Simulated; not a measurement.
# Si: isotropic strain +1.47 %

Consider Si (space group Ia-3, No. 206; a = 6.659 Å).

Now apply this change: every lattice vector is stretched by 1.47 %; the atoms relax in the strained cell.

Computed with PBE (plane waves to 420 eV, PAW, no spin-orbit coupling). Γ-centred 10×10×10 mesh, Fermi–Dirac width 0.05 eV.

The space group is still Ia-3 (No. 206) and the shortest interatomic distance increases by 0.0077 Å, from 2.341 Å to 2.348 Å. The energy increases by 8.9 meV/atom and the pressure goes from zero to -3.3 GPa. The band gap stays zero and the largest internal atomic displacement is 0.013 Å.

Final structure:

```xyz
8
Lattice="-3.3783 3.3783 3.3783 3.3783 -3.3783 3.3783 3.3783 3.3783 -3.3783" Properties=species:S:1:pos:R:3 pbc="T T T"
Si     0.6779     0.6779     0.6779
Si    -0.6779     2.7003     0.6779
Si     0.6779    -0.6779     2.7003
Si     2.7003     0.6779    -0.6779
Si     2.7003     2.7003     2.7003
Si     0.6779     4.0562    -0.6779
Si    -0.6779     0.6779     4.0562
Si     4.0562    -0.6779     0.6779
```

Whether these cells are dynamically stable was not tested. This is not the structure that Si has at room temperature and ambient pressure. A zero or small gap of Si can be the functional's error rather than a property of the material.

The program is a first-principles code.
